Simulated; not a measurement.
wurtzite GaN, (0001) cell, strained to AlN (held in plane at the lattice of AlN): strain -2.73 and -2.73 % in plane, +1.25 % along the normal after relaxing.

```
CELL_PARAMETERS angstrom
      3.13020     0.00000     0.00000
     -1.56510     2.71083     0.00000
      0.00000     0.00000     5.30899
ATOMIC_POSITIONS crystal
  Ga 0.33333 0.66667 0.00303
  N  0.33333 0.66667 0.37297
  Ga 0.66667 0.33333 0.50303
  N  0.66667 0.33333 0.87297
```

Methods: PBE (plane waves to 420 eV, PAW); r2SCAN (plane waves to 500 eV, PAW); HSE06 (plane waves to 420 eV, PAW); HSE06 with spin-orbit coupling (plane waves to 420 eV, PAW). Geometries and values that name no level are of the first. Values not marked SOC have no spin–orbit coupling; PBE gaps are too small against experiment. Its k-point mesh 12×12×6, Fermi–Dirac width 0.01 eV. HSE06 ran on meshes of its own (9×9×4, 6×6×3); its edges and gaps are taken over the mesh and over extra points off it, mostly where PBE has its edges.

All levels ran on one geometry.

```tsv
level	mesh	gap (eV)	valence edge over the mean potential (eV)	conduction edge (eV)
PBE	12×12×6	1.80	4.64	6.44
r2SCAN	12×12×6	2.21	4.37	6.58
HSE06	9×9×4	3.06	3.80	6.86
HSE06+SOC	6×6×3	3.06	3.81	6.87
```
